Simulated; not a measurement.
# Mn3Ir: response to strain

Start from Mn3Ir (space group P6_3/mmc, No. 194; treated as non-magnetic; a cell from a computed database, its experimental status unchecked).

```
Mn3Ir
1.0
    5.10489     0.00000     0.00000
   -2.55244     4.42096     0.00000
    0.00000     0.00000     3.99735
Mn Ir
6 2
Cartesian
  0.00000   1.38693   2.99801
 -1.35132   3.72749   2.99801
  1.35132   3.72749   2.99801
  2.55244   3.03403   0.99934
  3.90377   0.69347   0.99934
  1.20112   0.69347   0.99934
  2.55244   1.47365   2.99801
  0.00000   2.94731   0.99934
```

Cartesian axes are those of the cell as printed.

Strains are applied to the cell and any free atomic positions relax; under biaxial strain the out-of-plane vector relaxes too.

Method: PBEsol, PAW, cutoff 420 eV, no SOC.

Notes on the quantities. pressure: mean of the normal stresses, compression positive.

```csv
case,pressure,shortest interatomic distance,space group
base,0.0 GPa,2.402 Å,P6_3/mmc (No. 194)
"biaxial strain −2.37 %, plane normal [001], relaxed out of plane",12.0 GPa,2.375 Å,P6_3/mmc (No. 194)
"biaxial strain −1.11 %, plane normal [001], relaxed out of plane",5.2 GPa,2.390 Å,P6_3/mmc (No. 194)
"biaxial strain −1.05 %, plane normal [001], relaxed out of plane",4.9 GPa,2.391 Å,P6_3/mmc (No. 194)
uniaxial strain ε_xx = −5.76 %,23.0 GPa,2.318 Å,Cmcm (No. 63)
```

Without a gap, meshes like the base's 11×11×12 leave anisotropic stresses uncertain by several tenths of a GPa, and small strain energies with them. Whether these cells are dynamically stable was not tested. Seeded moments were not kept for the base. The final runs are not spin-polarised, so all values are for the non-magnetic state, which need not be the ground state: cubic Mn3Ir is a well-known antiferromagnet, and magnetic order would enlarge the cell and change the stresses.
